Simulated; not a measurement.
A structure of (Ta,Al)(N,C) alloy cell Al3Ta5C5N3 (rock salt start) off equilibrium:

```xyz
16
Lattice="-0.0021 4.4017 4.4020 4.3999 0.0000 4.3999 4.4032 4.4030 -0.0033" Properties=species:S:1:pos:R:3 pbc="T T T"
Ta     0.0715    -0.0610    -0.0715
Al     2.1423     2.2600     0.0008
Ta     2.2226     0.0082     2.1773
Al     4.3990     2.2600     2.2576
Ta    -0.0045     2.2207     2.2267
Al     2.2630     4.4062     2.1369
Ta     2.1732     2.2207     4.4044
Ta     4.3280     4.4783     4.4718
C      2.2141     2.2068     2.1857
N      4.3167     4.3206     2.1953
N      4.4872     2.2110     4.3125
N      6.6045     4.3206     4.4831
C      2.1994     4.3958     4.4120
C      4.4141     6.6046     4.3857
C      4.3878     4.3958     6.6004
C      6.5873     6.5801     6.6124
```

Calculation: r2SCAN (plane waves to 500 eV, PAW). Spin–orbit coupling is left out; the runs are not spin-polarised. Its k-point mesh 6×6×6, Fermi–Dirac width 0.05 eV.

Problem. What forces act on the atoms (eV/Å, in the order given), and what is the pressure?

Solution. 
```json
[
 {"atom": "Ta1", "Fx": "0.108", "Fy": "-0.630", "Fz": "-0.108"},
 {"atom": "Al2", "Fx": "0.455", "Fy": "-0.425", "Fz": "-0.013"},
 {"atom": "Ta3", "Fx": "-0.232", "Fy": "-0.235", "Fz": "0.232"},
 {"atom": "Al4", "Fx": "0.013", "Fy": "-0.425", "Fz": "-0.455"},
 {"atom": "Ta5", "Fx": "0.044", "Fy": "-0.124", "Fz": "-0.145"},
 {"atom": "Al6", "Fx": "-0.467", "Fy": "-0.246", "Fz": "0.467"},
 {"atom": "Ta7", "Fx": "0.145", "Fy": "-0.124", "Fz": "-0.044"},
 {"atom": "Ta8", "Fx": "-0.033", "Fy": "-0.292", "Fz": "0.033"},
 {"atom": "C9", "Fx": "0.241", "Fy": "0.509", "Fz": "-0.241"},
 {"atom": "N10", "Fx": "0.187", "Fy": "0.097", "Fz": "0.006"},
 {"atom": "N11", "Fx": "-0.211", "Fy": "0.271", "Fz": "0.211"},
 {"atom": "N12", "Fx": "-0.006", "Fy": "0.097", "Fz": "-0.187"},
 {"atom": "C13", "Fx": "0.017", "Fy": "0.721", "Fz": "-0.920"},
 {"atom": "C14", "Fx": "-0.919", "Fy": "0.176", "Fz": "0.919"},
 {"atom": "C15", "Fx": "0.920", "Fy": "0.721", "Fz": "-0.017"},
 {"atom": "C16", "Fx": "-0.261", "Fy": "-0.091", "Fz": "0.261"}
]
```

Pressure: -7.15 GPa.
